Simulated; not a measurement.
# The (110) surface of CoSi in its 1x1 cell (cut with top plane Si, bottom plane Si), outermost plane spacing 0.58 Å in the ideal cut

The numbers are results of r2SCAN, at the PBE geometry (plane waves to 500 eV, PAW), not measurements.

Model: 32-atom slab, Co16Si16, 12.1 Å thick at the start, 9x6x1 mesh, Fermi-Dirac 0.1 eV, dipole correction, single point; on the structure that PBE left under its start's symmetry; no spin (magnetic order not tried), no spin-orbit, no U.

| Property | Value |
|---|---|
| surface energy (mean of both faces) | 2.17 J/m² |
| work function of the top face | 5.07 eV |
| cost | roughly 21 core-minutes |
